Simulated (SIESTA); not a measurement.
SIESTA run on NbH2 (I4mm, 3 atoms in the cell): self-consistent single point.

Level of theory: GGA PBEsol, numerical atomic orbitals DZP, PseudoDojo PBEsol standard norm-conserving potentials (rewritten from UPF to PSML) (SIESTA).

The change in words: lattice scaled by 0.98; kgrid.MonkhorstPack: 6 6 6 → 13 13 13; ElectronicTemperature: 0.1 eV → 0.05 eV. Reference geometry:
```yaml
crystal:
  lattice:
    - [0.00000, 2.29598, 2.29598]
    - [2.29598, 0.00000, 2.29598]
    - [2.29598, 2.29598, 0.00000]
  atoms:
    - { symbol: Nb, position: [0.01089, 0.01089, 0.98911] }
    - { symbol: H, position: [0.25000, 0.25000, 0.25000] }
    - { symbol: H, position: [0.75000, 0.75000, 0.75000] }
```

Reference input (self-consistent single point, DFT, GGA PBEsol, numerical atomic orbitals DZP, PseudoDojo PBEsol standard norm-conserving potentials (rewritten from UPF to PSML)): XC.functional = GGA; XC.authors = PBEsol; potentials = PseudoDojo PBEsol standard; PAO.BasisSize = DZP; PAO.EnergyShift = 0.01 Ry; MeshCutoff = 400 Ry; kgrid.MonkhorstPack = 6 6 6; OccupationFunction = MP; OccupationMPOrder = 0; ElectronicTemperature = 0.1 eV; MaxSCFIterations = 150; SCF.Mixer.Method = Pulay. This run's input differs from it in these lines:

```diff
@@ -12,5 +12,5 @@
 %block LatticeVectors
-     0.000000000    4.338779057    4.338779057
-     4.338779057    0.000000000    4.338779057
-     4.338779057    4.338779057    0.000000000
+     0.000000000    4.252002833    4.252002833
+     4.252002833    0.000000000    4.252002833
+     4.252002833    4.252002833    0.000000000
 %endblock LatticeVectors
@@ -18,5 +18,5 @@
 %block AtomicCoordinatesAndAtomicSpecies
-     0.000000000    0.000000000    0.050001918  1
-     1.147991500    1.147991500    1.147991500  2
-     3.443974500    3.443974500    3.443974500  2
+     0.000000000    0.000000000    0.049001872  1
+     1.125031500    1.125031500    1.125031500  2
+     3.375094500    3.375094500    3.375094500  2
 %endblock AtomicCoordinatesAndAtomicSpecies
@@ -29,5 +29,5 @@
 %block kgrid.MonkhorstPack
-    6   0   0  0.0
-    0   6   0  0.0
-    0   0   6  0.0
+   13   0   0  0.0
+    0  13   0  0.0
+    0   0  13  0.0
 %endblock kgrid.MonkhorstPack
@@ -35,3 +35,3 @@
 OccupationMPOrder            0
-ElectronicTemperature        0.1 eV
+ElectronicTemperature        0.05 eV
```

Output (repeated stretches shortened):

```
        iscf     Eharris(eV)        E_KS(eV)     FreeEng(eV)     dDmax    Ef(eV) dHmax(eV)
   scf:    1    -1712.041861    -1723.201579    -1723.203317  0.750983 -2.383273  7.785512
   scf:    2    -1726.199112    -1724.816169    -1724.818086  0.175168 -3.046266  4.117607
   scf:    3    -1725.789135    -1725.464519    -1725.466388  0.172257 -3.888543  0.119838
   scf:    4    -1725.464767    -1725.464843    -1725.466710  0.009845 -3.862865  0.046777
   scf:    5    -1725.465167    -1725.465020    -1725.466880  0.003981 -3.874326  0.035305
   scf:    6    -1725.465078    -1725.465055    -1725.466917  0.001197 -3.882381  0.005206
   scf:    7    -1725.465056    -1725.465056    -1725.466917  0.000056 -3.882723  0.003720
   scf:    8    -1725.465056    -1725.465056    -1725.466917  0.000140 -3.883557  0.000522
   scf:    9    -1725.465056    -1725.465056    -1725.466917  0.000026 -3.883682  0.000003
mix: Pulay -- inversion failed, > SVD [rank/size] 3 / 7
   scf:   10    -1725.465056    -1725.465056    -1725.466917  0.000000 -3.883681  0.000000
SCF Convergence by DM+H criterion
max |DM_out - DM_in|         :     0.0000002011
max |H_out - H_in|      (eV) :     0.0000002218
SCF cycle converged after 10 iterations

Using DM_out to compute the final energy and forces

siesta: E_KS(eV) =            -1725.4651

siesta: E_KS - E_eggbox =     -1725.4651

siesta: Atomic forces (eV/Ang):
     1   -0.000001   -0.000001   -0.483776
     2   -0.000019   -0.000019    0.243633
     3    0.000020    0.000020    0.243673
   Tot   -0.000000   -0.000000    0.003529
   Max    0.483776
   Res    0.197982    sqrt( Sum f_i^2 / 3N )
   Max    0.483776    constrained

Stress tensor Voigt[x,y,z,yz,xz,xy] (kbar):      -17.69      -17.69      -15.96       -0.02       -0.02       -0.02
(Free)E + p*V (eV/cell)    -1725.2235
Target enthalpy (eV/cell)    -1725.4669

   [... lines left out ...]
siesta: FreeEng =     -1725.466917
   [... lines left out ...]
siesta:    -0.011044   -0.000015   -0.000015
siesta:    -0.000015   -0.011044   -0.000015
siesta:    -0.000015   -0.000015   -0.009959

siesta: Cell volume =         22.783164 Ang**3

siesta: Pressure (static):
siesta:                Solid            Molecule  Units
siesta:           0.00011634         -0.00005377  Ry/Bohr**3
siesta:           0.01068230         -0.00493663  eV/Ang**3
siesta:          17.11492689         -7.90936069  kBar
```

The run converged in 10 iterations. Against the reference run the free energy drops by 1.1 meV/atom, the pressure goes from -9.92 to 1.71 GPa and the largest force goes from 0.401 to 0.484 eV/Å. These differences mix the compression with the changes of k-mesh and smearing; the small change in free energy in particular is not the effect of compression alone.

The starting cell comes from a database of computed structures (which also holds hypothetical and non-ambient phases and stackings), without a prior relaxation at this level. Its lattice was rescaled by up to half a per cent. One atom was moved a little off its site on purpose. For this run, on top of that: lattice scaled by 0.98. Spin polarisation is off. Values carry the incompleteness of an atom-centred basis.

Cost on one core of a shared machine: roughly 50 s.
